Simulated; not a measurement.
Consider BaTiO₃ (space group R3m, No. 160).

```
CELL_PARAMETERS angstrom
      2.81731     1.62657     2.30835
     -2.81731     1.62657     2.30835
      0.00000    -3.25315     2.30835
ATOMIC_POSITIONS crystal
  Ba 0.00040 0.00040 0.00040
  Ti 0.51147 0.51147 0.51147
  O  0.48850 0.98221 0.48850
  O  0.48850 0.48850 0.98221
  O  0.98221 0.48850 0.48850
```

Method: Kohn–Sham DFT with the PBEsol functional, run with PAW and 420 eV plane waves, spin-orbit coupling left out.

Carriers are added at fixed cell with a uniform background; the Fermi–Dirac width is that of 300 K.

One change was made to it. Results:

```json
[
 {"quantity": "largest internal atomic displacement", "base": "–", "after": "0.119 Å"},
 {"quantity": "gap between the host's bands", "base": "2.32 eV", "after": "2.01 eV"},
 {"quantity": "gap character", "base": "–", "after": "indirect, T → Γ"},
 {"quantity": "Fermi level relative to the doped band's edge (positive inside the band; to 0.05 eV)", "base": "–", "after": "+0.25 eV"}
]
```

Task: Which change produced these results?
(A) holes 2.0×10^22 cm⁻³
(B) electrons 3.0×10^21 cm⁻³
(C) holes 1.0×10^22 cm⁻³

Result: B, electrons 3.0×10^21 cm⁻³. For comparison, the gap between the host's bands in the other runs: holes 2.0×10^22 cm⁻³ gives 2.28 eV; holes 1.0×10^22 cm⁻³ gives 2.23 eV.

Charged cell with a jellium background: band edges are those of the host's band count, energies are not comparable with the neutral cell, and many-body gap narrowing is missing. No phonon test of stability was made. The final runs are not spin-polarised. This is not the structure that BaTiO3 has at room temperature and ambient pressure. k-point labels follow each cell's own Brillouin zone.
